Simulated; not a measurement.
Start of a relaxation of WTe2 on HfS2 (HfS2 octahedral (1T); WTe2 trigonal-prismatic (1H), a metastable form; layers strained to one cell):

```yaml
crystal:
  lattice:
    - [3.61773, 0.00000, 0.00000]
    - [-1.80887, 3.13305, 0.00000]
    - [0.00000, 0.00000, 27.62000]
  atoms:
    - { symbol: S, position: [0.66667, 0.33333, 0.32585] }
    - { symbol: Hf, position: [0.00000, 0.00000, 0.37835] }
    - { symbol: S, position: [0.33333, 0.66667, 0.43085] }
    - { symbol: Te, position: [0.66667, 0.33333, 0.54308] }
    - { symbol: W, position: [0.00000, 0.00000, 0.60862] }
    - { symbol: Te, position: [0.66667, 0.33333, 0.67415] }
```

Calculation: PBE+D3(BJ) (plane waves to 420 eV, PAW). Scalar-relativistic, without spin–orbit coupling. Its k-point mesh 9×9×1, Fermi–Dirac width 0.01 eV. A dipole correction is on.

Held fixed: the whole cell; free forces relaxed under 0.012 eV/Å.

Task: What does it relax into, and how much energy is released?

Result: The energy falls by 0.014 eV, and the end has space group P3m1, which the start had and the run cannot lower; the largest move of an atom within the cell is 0.070 Å (Te6).

```yaml
crystal:
  lattice:
    - [3.61773, 0.00000, 0.00000]
    - [-1.80887, 3.13305, 0.00000]
    - [0.00000, 0.00000, 27.62000]
  atoms:
    - { symbol: S, position: [0.66667, 0.33333, 0.32714] }
    - { symbol: Hf, position: [0.00000, 0.00000, 0.37974] }
    - { symbol: S, position: [0.33333, 0.66667, 0.43262] }
    - { symbol: Te, position: [0.66667, 0.33333, 0.54270] }
    - { symbol: W, position: [0.00000, 0.00000, 0.60708] }
    - { symbol: Te, position: [0.66667, 0.33333, 0.67162] }
```
